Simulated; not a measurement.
Response to strain in LiCl

Consider LiCl in the rock salt structure (space group Fm-3m, No. 225).

```
CELL_PARAMETERS angstrom
      0.00000     2.57519     2.57519
      2.57519     0.00000     2.57519
      2.57519     2.57519     0.00000
ATOMIC_POSITIONS crystal
  Li 0.00000 0.00000 0.00000
  Cl 0.50000 0.50000 0.50000
```

Cartesian axes are those of the cell as printed.

Strains are applied to the cell and any free atomic positions relax; under biaxial strain the out-of-plane vector relaxes too.

Calculations: PBE (plane waves to 420 eV, PAW, spin-orbit coupling left out).

| biaxial strain, plane normal [001], relaxed out of plane (%) | out-of-plane strain (%) |
|---|---|
| 0 | 0.00 |
| 0.5 | -0.42 |
| 1 | ? |
| 1.5 | -1.22 |
| 2 | -1.60 |
| 2.5 | -1.95 |
| 3 | -2.31 |

Problem. Fit ε⊥ = −νε + γε² (strains in %) to the rows shown and predict the withheld row.

Solution. Least squares on the printed values gives ν = 0.86 (the biaxial Poisson response) and γ = 0.029 (largest residual 0.01 %); this predicts -0.83 %, and the run gives -0.82 %, in agreement.

Whether these cells are dynamically stable was not tested.

The program is a code for electronic structure.
